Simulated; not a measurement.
Consider a (001) superlattice of 4 unit cells of PbZrO3 and 4 of KTaO3 (both in the cubic perovskite type), in-plane lattice that of PbZrO3; the last plane of KTaO3 is replaced by that of PbZrO3, so both interfaces are alike; the cell holds Pb4O24Zr5K4Ta3 (PbZrO3 held in this type, which need not be the stable form; untilted and non-polar, as the cell's symmetry holds it, where a distortion can lie lower).

Calculation: PBE (plane waves to 420 eV, PAW). Scalar-relativistic, without spin–orbit coupling; the runs are not spin-polarised; with elements this heavy it can move edges by tenths of an eV. Its k-point mesh 9×9×1, Fermi–Dirac width 0.05 eV.

Problem. Predict its period and gap.

Solution. 
- period = 32.96 Å
- in-plane lattice vector = 4.186 Å
- strain of bulk KTaO3 held on this lattice, in plane and along the normal = +4.02 %, then -1.31 %
- PBE gap of the superlattice by band count = none or nearly none, so that it is metallic at this level
- band offsets = not given, since the middle of a layer isn't like its bulk (the averaged potential bends, or planes rumple or pair)
